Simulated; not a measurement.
One structure in several materials: (111) film, 1 layers, bare

Calculation: PBE (plane waves to 420 eV, PAW).

Model cells with vacuum, each a single flat atomic layer cut from its own PBE crystal and run as a single point at the crystal's in-plane lattice, smallest surface cell. Spin was allowed only where a name says so.

Spin-orbit coupling is left out.

| material | work function (eV) |
|---|---|
| Ca (fcc) | 2.80 |
| Ir (fcc), spin-polarised, net moment 1.0 μB | 6.10 |
| Pt (fcc), spin-polarised, net moment 0.0 μB | 6.61 |
| Ag (fcc) | 4.79 |
| Al (fcc) | [?] |
| Pd (fcc), spin-polarised, net moment 0.2 μB | [?] |
| Au (fcc) | 5.90 |
| Rh (fcc), spin-polarised, net moment 1.3 μB | 5.60 |
| Ni (fcc), spin-polarised, net moment 0.9 μB | 5.35 |

Question: What belongs in the gaps?

Answer: 
- Al (fcc), work function (eV): 4.37
- Pd (fcc), spin-polarised, net moment 0.2 μB, work function (eV): 5.98
